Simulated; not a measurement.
The parent structure is Sn in the diamond structure (space group Fd-3m, No. 227; a = 6.6554 Å).

The other end (x = 1) is Ge in the diamond structure (space group Fd-3m, No. 227): 23.91 Å³/atom, gap zero.

Level of theory: PBE, PAW, 420 eV (without spin-orbit coupling).

Now apply this change: Ge replaces 62.5 % of the Sn, ordered in a cell of 8 atoms (starting symmetry R3m) and fully relaxed.

Starting cell:

```
CELL_PARAMETERS angstrom
     -3.06387     0.00000    -3.06387
     -3.06387     3.06387     0.00000
      6.12774     9.19161    -9.19161
ATOMIC_POSITIONS crystal
  Ge 0.31250 0.31250 0.06250
  Sn 0.56250 0.56250 0.31250
  Ge 0.81250 0.81250 0.56250
  Ge 0.06250 0.06250 0.81250
  Sn 0.00000 0.00000 0.00000
  Ge 0.25000 0.25000 0.25000
  Ge 0.50000 0.50000 0.50000
  Sn 0.75000 0.75000 0.75000
```

Task: Predict the new deviation of the volume from the linear.

Result: The deviation of the volume from the linear (Vegard-type) interpolation amounts to -0.7 %.

Task: Predict the new mixing energy.

Result: The mixing energy is +0.05 eV/atom (to 0.01 eV only: unlike meshes or grids).

Each cell is one ordered arrangement of few atoms, which overstates ordering effects compared with a random alloy. Stability against distortions was not tested. The final runs are not spin-polarised. The zero or small gap of Sn3Ge5 and Ge can change with the level of theory.
